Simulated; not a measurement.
Consider the energy of the reaction as written. Reaction: 2/3 cell B → cell A. Negative: the products are lower in energy.

Cell A: a slab of HfO2 (P4₂/nmc) cut along (101), 24 atoms, rectangular cell of 3.60 × 6.38 Å (23.0 Å²), symmetry P2₁/m within 0.02 Å, 10.5 Å thick under 16 Å of vacuum, in-plane vectors held at the crystal's; planes from bottom to top: (O2 | Hf2 | O2) × 4; all atoms within 0.5 Å of the crystal's sites, in a cell too small to show a reconstruction; spin state with PBE: run without spin, k-point mesh 6×4×1.
```yaml
crystal:
  lattice:
    - [3.60477, 0.00000, 0.00000]
    - [0.00000, 6.38056, 0.00000]
    - [0.00000, 0.00000, 26.72429]
  atoms:
    - { symbol: Hf, position: [0.50000, 0.56521, 0.33320] }
    - { symbol: Hf, position: [0.00000, 0.04399, 0.33877] }
    - { symbol: O, position: [0.50000, 0.86138, 0.30302] }
    - { symbol: O, position: [0.50000, 0.18847, 0.35847] }
    - { symbol: O, position: [0.00000, 0.75522, 0.36994] }
    - { symbol: O, position: [0.00000, 0.42392, 0.31009] }
    - { symbol: Hf, position: [0.50000, 0.23408, 0.44270] }
    - { symbol: Hf, position: [0.00000, 0.72089, 0.44692] }
    - { symbol: O, position: [0.50000, 0.52810, 0.41142] }
    - { symbol: O, position: [0.50000, 0.86177, 0.46705] }
    - { symbol: O, position: [0.00000, 0.42698, 0.47826] }
    - { symbol: O, position: [0.00000, 0.09522, 0.42124] }
    - { symbol: Hf, position: [0.50000, 0.90660, 0.55308] }
    - { symbol: Hf, position: [0.00000, 0.39342, 0.55730] }
    - { symbol: O, position: [0.50000, 0.20051, 0.52174] }
    - { symbol: O, position: [0.50000, 0.53227, 0.57876] }
    - { symbol: O, position: [0.00000, 0.09939, 0.58858] }
    - { symbol: O, position: [0.00000, 0.76572, 0.53295] }
    - { symbol: Hf, position: [0.50000, 0.58350, 0.66123] }
    - { symbol: Hf, position: [0.00000, 0.06228, 0.66680] }
    - { symbol: O, position: [0.50000, 0.87228, 0.63006] }
    - { symbol: O, position: [0.50000, 0.20357, 0.68991] }
    - { symbol: O, position: [0.00000, 0.76611, 0.69698] }
    - { symbol: O, position: [0.00000, 0.43902, 0.64153] }
```

Cell B: a slab of HfO2 (P2₁/c) cut along (1 1 -1), 36 atoms, oblique cell of 7.34 × 6.78 Å (44.6 Å²), symmetry P-1 within 0.02 Å, 8.9 Å thick under 16 Å of vacuum, in-plane vectors held at the crystal's; planes from bottom to top: O | Hf4O4 | O3 | Hf4O8 | O3 | Hf4O4 | O; all atoms within 0.5 Å of the crystal's sites, in a cell too small to show a reconstruction; spin state with PBE: run without spin, k-point mesh 4×4×1.
```
CELL_PARAMETERS angstrom
      7.33570     0.00000     0.00000
      2.99996     6.08456     0.00000
      0.00000     0.00000    24.85100
ATOMIC_POSITIONS crystal
  Hf 0.61420 0.17166 0.35870
  Hf 0.61564 0.63098 0.37906
  Hf 0.16784 0.12143 0.38054
  Hf 0.05821 0.68290 0.36906
  O  0.46987 0.99913 0.40916
  O  0.76166 0.80076 0.34036
  O  0.94643 0.44417 0.40087
  O  0.27210 0.33575 0.34422
  O  0.63138 0.42121 0.32168
  O  0.59161 0.36015 0.42265
  O  0.30129 0.77246 0.36632
  O  0.93701 0.03667 0.36085
  Hf 0.98604 0.46213 0.48543
  Hf 0.99269 0.93902 0.51457
  Hf 0.53354 0.42242 0.50470
  Hf 0.44519 0.97872 0.49530
  O  0.85307 0.30054 0.53602
  O  0.12566 0.10061 0.46398
  O  0.32413 0.74883 0.52662
  O  0.65460 0.65232 0.47338
  O  0.02426 0.73183 0.44910
  O  0.95447 0.66932 0.55090
  O  0.68162 0.06170 0.50654
  O  0.29711 0.33945 0.49346
  Hf 0.36309 0.77017 0.62094
  Hf 0.36453 0.22949 0.64130
  Hf 0.92052 0.71825 0.63094
  Hf 0.81089 0.27972 0.61946
  O  0.21707 0.60039 0.65964
  O  0.50887 0.40202 0.59084
  O  0.70664 0.06540 0.65578
  O  0.03231 0.95697 0.59913
  O  0.38712 0.04100 0.57735
  O  0.34736 0.97993 0.67832
  O  0.04172 0.36447 0.63915
  O  0.67745 0.62869 0.63368
```

Computed with an electronic-structure code (plane waves, PAW), its PAW set soft_1, cutoff 420 eV, 500 eV for r2SCAN. The structures are at rest with PBE, within the held lattices; other levels are single points on them. HSE06 runs on coarser k-point meshes, mended by the PBE difference between the two meshes. Neutral cells; Fermi-Dirac smearing of at most 0.05 eV in the solids, energies taken to zero width. The lattices are those relaxed with PBE, so at other levels the solids can be strained, which adds to the spread. Larger cells are relaxed from a start prepared with the learned potential CHGNet, on a coarser mesh till forces fall under 0.03 eV/Å, which some starts already meet. A dispersion term (D3(BJ), or D4 for r2SCAN) was computed beside these levels and is taken off wherever the name lacks it. Space groups of crystals are read within 0.01 Å. No zero-point or thermal terms. Cells are local rest points, mostly with their start's symmetry. Spin-orbit coupling is left out. No correction for cell size. The cells' k-point meshes differ in density, so the last digit is unsettled.

Levels: PBE, PBE+D3(BJ), LDA, r2SCAN, HSE06, HSE06+D3(BJ).

Q: Do the levels agree on the sign?

A: uphill: PBE (0.72), PBE+D3(BJ) (0.25), LDA (0.15), r2SCAN (0.38), HSE06 (0.53); too close to call: HSE06+D3(BJ) (-0.09) (values in eV; within 0.10 eV of zero counts as too close to call). The levels shown span 0.81 eV, from HSE06+D3(BJ) (-0.09) to PBE (0.72).

The program is a code for electronic structure.
